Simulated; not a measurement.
Al on the Co site (Al_Co) in CoAl (Pm-3m) (start: the Co site; 54-site cell, 4×4×4 shifted sampling), charge 0. These are PBE, PAW (plane waves to 420 eV) values and carry that method's errors.

* **total energy of the defect cell**: -148360.1251 eV
* **total energy of the perfect cell**: -152950.6518 eV
* **μ(Co) in hcp Co, ferromagnetic, atoms added −1**: -5126.1513 eV
* **μ(Al) in fcc Al, atoms added +1**: -537.5045 eV
* **Δμ(Co), Co-rich**: 0.000 eV
* **Δμ(Al), Co-rich**: -1.183 eV

Work out the formation energy.

E_f = E(defect) − E(perfect) − Σ n μ = 4590.527 − (4587.464) = 3.06 eV.
